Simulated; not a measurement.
Input:

```
CELL_PARAMETERS angstrom
      3.77377     0.00000     0.00000
      0.00000     3.66706     0.00000
      0.00000     0.00000     3.66706
ATOMIC_POSITIONS crystal
  Cu 0.00000 0.50000 0.50000
  Cu 0.50000 0.00000 0.50000
  Cu 0.50000 0.50000 0.00000
  Pt 0.00000 0.00000 0.00000
```

No spin polarisation.

Level of theory: Kohn–Sham DFT with the PBEsol functional, run with PAW and 420 eV plane waves, no spin-orbit coupling. k-mesh 16×16×16 (Γ-centred); smearing 0.1 eV (Fermi–Dirac).

Question: Predict the band gap, pressure and space group.

Answer: The band gap comes out as zero and the pressure (mean of the normal stresses, compression positive) comes out as -5.3 GPa. The space group comes out as P4/mmm (No. 123).

The cells carry an imposed strain or load. No phonon test of stability was made. All final runs are without spin polarisation. The cell was made from Cu₃Pt in the Cu3Au type structure (space group Pm-3m, No. 221) by this change: uniaxial strain ε_xx = +2.91 %.
